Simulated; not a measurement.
# A computed series for Al2CdS4: response to strain

The reference is Al2CdS4 (space group I-4, No. 82; a = 5.521 Å, c = 10.154 Å). Axes: x, y, z lie along a, b, c of the conventional cell.

Strains are applied to the cell and any free atomic positions relax.

Level of theory: PBEsol (plane waves to 420 eV, PAW, scalar-relativistic without spin-orbit coupling).

Notes on the quantities. energy relative to the base: free energy F.

| case | energy relative to the base | band gap | shortest interatomic distance |
|---|---|---|---|
| base | 0 meV/atom | 2.82 eV | 226.1 pm |
| uniaxial strain ε_zz = +0.75 % | +0.2 meV/atom | 2.81 eV | 226.4 pm |
| uniaxial strain ε_zz = +1.50 % | +0.9 meV/atom | 2.78 eV | 226.6 pm |
| uniaxial strain ε_zz = +2.25 % | +2.0 meV/atom | 2.76 eV | 226.9 pm |
| uniaxial strain ε_zz = +3.00 % | +3.5 meV/atom | 2.73 eV | 227.2 pm |

No phonon test of stability was made.

The program is an electronic-structure code.
